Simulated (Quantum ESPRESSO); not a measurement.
Input and output of a self-consistent single point for KBr (Fm-3m, 2 atoms in the cell) (Quantum ESPRESSO).

Computed with PBEsol, PSlibrary PAW (PBE) pseudopotentials (plane waves; Quantum ESPRESSO).

```yaml
crystal:
  lattice:
    - [0.00000, 3.30000, 3.30000]
    - [3.30000, 0.00000, 3.30000]
    - [3.30000, 3.30000, 0.00000]
  atoms:
    - { symbol: K, position: [0.00000, 0.00000, 0.00000] }
    - { symbol: Br, position: [0.50000, 0.50000, 0.50000] }
```

Reference input (self-consistent single point, DFT, PBE, plane waves, PSlibrary PAW (PBE) pseudopotentials): ecutwfc = 55 Ry; ecutrho = 385 Ry; occupations = smearing; smearing = fd; degauss = 0.0036749 Ry; potentials = {K: K.pbe-spn-kjpaw_psl.1.0.0.UPF, Br: Br.pbe-n-kjpaw_psl.1.0.0.UPF}; K_POINTS = automatic 6 6 6 0 0 0; conv_thr = 1e-10 Ry. This run's input differs from it in these lines:

```diff
@@ -18,2 +18,3 @@
     degauss = 0.0036749
+    input_dft = 'pbesol'
 /
```

The program printed (abridged):

```
     Self-consistent Calculation

     iteration #  1     ecut=    55.00 Ry     beta= 0.70

---- Real-time Memory Report at c_bands before calling an iterative solver
           247 MiB given to the printing process from OS
            53 MiB allocation reported by mallinfo(arena+hblkhd)
------------------

     Threshold (ethr) on eigenvalues was too large:
     Diagonalizing with lowered threshold

---- Real-time Memory Report at c_bands before calling an iterative solver
           260 MiB given to the printing process from OS
            68 MiB allocation reported by mallinfo(arena+hblkhd)
------------------

   [... lines left out ...]

---- Real-time Memory Report at c_bands before calling an iterative solver
           282 MiB given to the printing process from OS
            89 MiB allocation reported by mallinfo(arena+hblkhd)
------------------

     total energy              =    -312.61123479 Ry
     estimated scf accuracy    <          1.1E-10 Ry

     iteration # 10     ecut=    55.00 Ry     beta= 0.70

---- Real-time Memory Report at c_bands before calling an iterative solver
           283 MiB given to the printing process from OS
            90 MiB allocation reported by mallinfo(arena+hblkhd)
------------------
     End of self-consistent calculation

     the Fermi energy is     4.0414 ev

!    total energy              =    -312.61123479 Ry
     estimated scf accuracy    <          2.6E-13 Ry
     smearing contrib. (-TS)   =      -0.00000000 Ry
     internal energy E=F+TS    =    -312.61123479 Ry

      -> PAW hartree energy AE =      50.04314109 Ry
      -> PAW hartree energy PS =     -49.80465156 Ry
      -> PAW xc energy AE      =    -244.33616680 Ry
      -> PAW xc energy PS      =      17.79435227 Ry
      -> total E_H with PAW    =      19.51659530 Ry
      -> total E_XC with PAW   =    -246.31742139 Ry

     convergence has been achieved in  10 iterations

     Forces acting on atoms (cartesian axes, Ry/au):

     atom    1 type  1   force =     0.00000000    0.00000000    0.00000000
     atom    2 type  2   force =     0.00000000    0.00000000    0.00000000

     Total force =     0.000000     Total SCF correction =     0.000000

          total   stress  (Ry/bohr**3)                   (kbar)     P=       -3.91
  -0.00002659   0.00000000   0.00000000           -3.91        0.00        0.00
   0.00000000  -0.00002659   0.00000000            0.00       -3.91        0.00
   0.00000000   0.00000000  -0.00002659            0.00        0.00       -3.91

   JOB DONE.
```

The run converged in 10 iterations. Against the reference run the pressure goes from 0.66 to -0.39 GPa and the gap on the mesh goes from 4.435 to 4.283 eV.

The starting cell has typed, rounded lattice constants, without a prior relaxation at this level.

Cost on one core of a shared machine: roughly 40 s.
